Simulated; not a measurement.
Rutile VO2 (high-temperature phase): collinear magnetic orders (fm, afm, nm) were started and relaxed (plane waves, PAW, no spin–orbit coupling) with LDA; PBE; PBEsol.

Problem. Which order lies lowest at each level, and by how much?

Solution. Energies above the lowest order that was run (meV/atom):

```
level    fm    nm  lowest
------  ---  ----  ------
LDA     0.8   0.0      nm
PBE     0.0  27.4      fm
PBEsol  0.0  14.3      fm
```

The antiferromagnetic (afm) start has no energy listed here; orders beyond these three were not searched, and differences under about 1 meV/atom are too close to call.

Note: symmetry holds this phase in the static calculation, where it need not be a minimum. Note: the relaxation could not lower the start's symmetry, so the cell can be a saddle point above a distorted one.

The program is a quantum-chemistry and plane-wave code.
